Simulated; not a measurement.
Strongest site found for several adsorbates on monolayer 1H WS2 basal plane.

Host crystal: monolayer 1H WS2, with a band gap (PBE, scalar-relativistic without spin-orbit coupling).

The numbers are results of PBE (plane waves to 420 eV, PAW), not measurements.

Counted are starts at which the adsorbate stayed whole and on top. Thin slabs; no dispersion, zero-point or thermal terms; negative values mean more stable than the bare sheet plus the reference. Against a bulk element, a positive value means that the atom would rather join its bulk, not that a free atom would fail to bind.

```json
[
 {"adsorbate, area an adsorbate": "H2O, 79 Å²", "reference": "H2O(g)", "bonded to": "none within bonding distance", "E_ads (eV)": "-0.04", "shortest bond to the host (Å)": "none"},
 {"adsorbate, area an adsorbate": "Ni, 79 Å²", "reference": "an atom of fcc Ni, ferromagnetic", "bonded to": "3 S + W", "E_ads (eV)": "1.69", "shortest bond to the host (Å)": "?"},
 {"adsorbate, area an adsorbate": "Li, 79 Å²", "reference": "an atom of bcc Li", "bonded to": "3 S + W", "E_ads (eV)": "0.23", "shortest bond to the host (Å)": "?"},
 {"adsorbate, area an adsorbate": "Ag, 79 Å²", "reference": "an atom of fcc Ag", "bonded to": "3 S", "E_ads (eV)": "?", "shortest bond to the host (Å)": "2.80"},
 {"adsorbate, area an adsorbate": "Si, 79 Å²", "reference": "an atom of silicon", "bonded to": "S", "E_ads (eV)": "3.42", "shortest bond to the host (Å)": "2.22"},
 {"adsorbate, area an adsorbate": "Al, 79 Å²", "reference": "an atom of fcc Al", "bonded to": "2 S", "E_ads (eV)": "2.31", "shortest bond to the host (Å)": "2.57"},
 {"adsorbate, area an adsorbate": "Ru, 79 Å²", "reference": "an atom of hcp Ru", "bonded to": "3 S + W", "E_ads (eV)": "?", "shortest bond to the host (Å)": "2.25"}
]
```

Problem. Fill in the missing entries.

Solution. 
- Ni, 79 Å², shortest bond to the host (Å): 2.12
- Li, 79 Å², shortest bond to the host (Å): 2.35
- Ag, 79 Å², E_ads (eV): 2.14
- Ru, 79 Å², E_ads (eV): 4.12
